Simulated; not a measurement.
Take Mo in the bcc (W type) structure (space group Im-3m, No. 229; a = 3.161 Å; relaxed with 0.1 eV smearing) as the base. Axes: x, y, z lie along the cube axes.

Structures relaxed with PBE, PAW, 420 eV (no SOC).

Base:

Simulated powder pattern, Cu Kα1, λ = 1.54056 Å (kinematic, ideal powder, no thermal factors, no anomalous dispersion; the 14 strongest lines at most, above 2 %, up to 2θ = 90°):

```
2θ (°)  I/Imax (%)    hkl
------  ----------  -----
40.32          100  (110)
58.33           16  (200)
73.29           33  (211)
87.13           11  (220)
```

After one change:

Simulated powder pattern, Cu Kα1, λ = 1.54056 Å (kinematic, ideal powder, no thermal factors, no anomalous dispersion; the 14 strongest lines at most, above 2 %, up to 2θ = 90°):

```tsv
2θ (°)	I/Imax (%)
40.01	100
40.32	49
57.39	8.4
58.33	16
72.46	17
73.08	32
86.33	11
87.13	5.3
```

Which change produced these results?
A. uniaxial strain ε_zz = +1.50 %
B. uniaxial strain ε_zz = −1.50 %
C. uniaxial strain ε_zz = −2.00 %
D. uniaxial strain ε_zz = +2.50 %

A, uniaxial strain ε_zz = +1.50 %. Its volume per atom is 16.03 Å³ against 15.79 Å³, and its space group is I4/mmm (No. 139).

Whether these cells are dynamically stable was not tested. All final runs are without spin polarisation.
